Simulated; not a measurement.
The starting structures come from a database of crystals and need not be the phases stable at ambient conditions.

Given:

```
CELL_PARAMETERS angstrom
      5.52233     0.00000     0.00000
      0.00000     5.52233     0.00000
      2.76117    -2.76117     3.92263
ATOMIC_POSITIONS crystal
  Sr 0.25000 0.25000 0.50000
  Sr 0.75000 0.75000 0.50000
  Ti 0.00000 0.00000 0.00000
  Ti 0.50000 0.50000 0.00000
  O  0.22904 0.27096 0.00000
  O  0.77096 0.72904 0.00000
  O  0.72904 0.22904 0.00000
  O  0.27096 0.77096 0.00000
  O  0.25000 0.75000 0.50000
  O  0.75000 0.25000 0.50000
```

Space group of this cell: I4/mcm. The cell is taken as given; by r2SCAN its mean pressure is -0.8 GPa.

These are r2SCAN (plane waves, PAW) values and carry that method's errors.

The current runs along the normal of the first two printed vectors; no spin-orbit coupling. Scaled by the factor s: both lengths across the current (ions clamped). Meshes 8×8×8 and 6×6 across the current in all rows.

```json
[
 {"s": "0.98", "mean pressure (GPa)": "7.5", "band gap (eV)": "?"},
 {"s": "1.00", "mean pressure (GPa)": "-0.8", "band gap (eV)": "2.33"},
 {"s": "1.02", "mean pressure (GPa)": "-7.4", "band gap (eV)": "2.21"}
]
```

**Question.** Take the slope of the band gap against ln s from the two given rows, extrapolate to s = 0.98, and say what the run there gives.

**Answer.** Slope = (2.21 − 2.33) / ln 1.02, about -6 eV. The line gives 2.33 + (-6) × ln 0.98 = 2.45 eV. The run gives 2.43 eV, so the gap is close to linear here; the small difference from the line is comparable to the rounding of the printed gaps.
